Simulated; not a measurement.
Structures of equal composition on the (0001) surface of 4H silicon carbide (Si plane on top): 2x2 C adatom at H3; 2x2 C adatom at T1; 2x2 C adatom at T4. The slabs share one bottom face, and each structure is named by its start. These are constructed structures in small cells; real faces may alloy, dewet or reconstruct in larger ones, and not all known structures of the face are among them. Slabs of about 10 Å with all that they carry, Fermi-Dirac smearing of 0.025 eV. Bottom of the slabs: H caps. Relaxed from the named starts with such symmetry as they have, on meshes of like density; energies extrapolated to zero smearing; no spin-orbit coupling, no U. Spin-polarised runs, if any, are marked in brackets, and their order is one that fits the cell; the others ran without spin. Where a second, spin-polarised start was run, the lower counts.

Host crystal: 4H silicon carbide, with a band gap (PBE, scalar-relativistic without spin-orbit coupling).

Computed with PBE (plane waves to 420 eV, PAW).

Q: Put the candidates in order of energy per 1x1 cell, lowest first, for PBE.

A: 2x2 C adatom at H3 (0.000 eV), 2x2 C adatom at T4 (0.031 eV), 2x2 C adatom at T1 (0.976 eV [spin, 4.0 μB per 2x2 cell], no gap over 0.04 eV on the mesh)
